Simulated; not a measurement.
Starting geometry of a relaxation of a model of amorphous Ru40P10, as a machine-learned potential (CHGNet) left it. It is a model cell: composition and starting density were chosen by hand, and all elements were melted together.

```xyz
50
Lattice="8.8708 0.0000 0.0000 0.0000 8.8708 0.0000 0.0000 0.0000 8.8708" Properties=species:S:1:pos:R:3 pbc="T T T"
Ru     2.8907     6.5676     6.3275
Ru     2.8793     6.7628     0.3111
Ru     8.2184     5.8618     5.8342
Ru     3.5845     5.4346     2.8685
Ru     2.8204     2.1016     3.2712
Ru     0.3489     0.3461     3.4581
Ru     7.2911     7.9212     7.5432
Ru     6.3611     1.5149     7.2460
Ru     1.9364     0.9407     0.9487
Ru     1.5550     4.0428     4.4288
Ru     6.0637     5.1700     4.2011
Ru     7.1875     2.5544     3.8730
Ru     8.1604     8.5723     1.0908
Ru     3.5149     8.2533     2.3991
Ru     0.5764     8.1647     6.0823
Ru     0.3266     1.9402     5.5227
Ru     3.9926     2.4980     7.8410
Ru     1.0040     5.3512     1.9483
Ru     4.8721     1.5034     5.0063
Ru     6.0131     0.4582     2.6989
Ru     6.8242     2.0800     0.8931
Ru     3.9413     4.1967     5.4803
Ru     5.5406     5.9612     6.7883
Ru     3.0162     0.1584     7.4072
Ru     7.7456     7.0282     3.2961
Ru     1.4236     3.8872     7.0962
Ru     7.3927     3.9745     7.6079
Ru     0.2552     5.9923     8.3374
Ru     5.6371     6.7077     1.8607
Ru     5.0012     3.2518     2.6592
Ru     1.5029     6.6475     4.1638
Ru     0.3894     2.6325     2.3415
Ru     2.6473     0.0769     4.8192
Ru     2.6221     3.6544     0.9410
Ru     7.1039     0.0401     5.0785
Ru     5.0855     4.5326     0.3737
Ru     7.3797     4.5176     1.6701
Ru     5.1181     8.6982     0.1607
Ru     8.8664     1.4606     8.0011
Ru     4.8371     7.4007     4.4804
P      3.3751     4.9082     7.8066
P      4.1676     1.5782     1.2898
P      6.1124     3.3874     5.7757
P      1.0532     8.1428     8.3211
P      5.1334     8.3406     6.5570
P      1.2797     7.6211     2.0455
P      8.3730     4.7815     3.7664
P      2.6433     2.2031     5.8719
P      0.2807     3.4969     0.2218
P      6.7887     6.0851     8.7828
```

Calculation: PBE, scalar-relativistic without spin-orbit coupling (plane waves to 420 eV, PAW). Sampling: one k-point at (1/4, 1/4, 1/4); Fermi-Dirac width 0.1 eV; no spin polarisation. One k-point is coarse where levels lie close to the Fermi energy, as here: forces can move by some tenths of an eV/Å on a denser mesh. The cell may change its volume and shape.

Cut-offs for bonds: Ru-Ru 3.44 Å, Ru-P 3.02 Å, P-P 2.57 Å.

### Question
What does the relaxation do?

### Answer
The energy falls by 65 meV/atom in 17 steps, and the largest force component goes from 1.10 to 0.027 eV/Å. The calculation finished and met its thresholds. The volume changes by -0.5 %, to 694.6 Å³ (the energy change holds a step of up to some meV/atom where a fresh plane-wave basis is taken at the new cell). Stress components of up to 0.1 GPa stay. Mean coordination at one set of cut-offs (metal atoms count anions alone where O, N, F or Cl are present): Ru 12.53 to 12.45, P 8.30 to 8.60.

### Question
Which 6 atoms move most, and how (Å, apart from the cell's own change and a common shift)?

### Answer

```json
[
 {"atom": "P42", "dx": "0.18", "dy": "0.44", "dz": "-0.25"},
 {"atom": "Ru26", "dx": "0.13", "dy": "0.34", "dz": "-0.17"},
 {"atom": "Ru13", "dx": "-0.33", "dy": "-0.18", "dz": "-0.07"},
 {"atom": "Ru23", "dx": "0.02", "dy": "-0.31", "dz": "-0.18"},
 {"atom": "Ru9", "dx": "0.30", "dy": "0.01", "dz": "0.11"},
 {"atom": "Ru15", "dx": "0.03", "dy": "-0.14", "dz": "0.27"}
]
```
